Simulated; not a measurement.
The parent structure is NaCl in the rock salt structure (space group Fm-3m, No. 225; a = 5.6955 Å). Axes: x, y, z lie along the cube axes.

Level of theory: PBE (PAW; 420 eV plane waves; without spin-orbit coupling).

Before the change:

```
Property                            Result
---------------------  -------------------
Pressure                          0.00 GPa
Valence-band top at Γ  0.00, 0.00, 0.00 eV
Band gap                           5.00 eV
```

Modification: the cell is stretched by 2.00 % along z with no lateral relaxation, atoms relaxed at fixed cell.

Problem. How does this affect the pressure, valence-band top at Γ and band gap?

Solution. The pressure (mean of the normal stresses, compression positive) goes from zero to -0.42 GPa; the valence-band top at Γ (three highest levels, from the VBM) becomes 0.00, -0.02, -0.02 eV (base: 0.00, 0.00, 0.00 eV); the band gap falls by 0.083 eV to 4.91 eV.

The cells carry an imposed strain or load. No phonon test of stability was made.
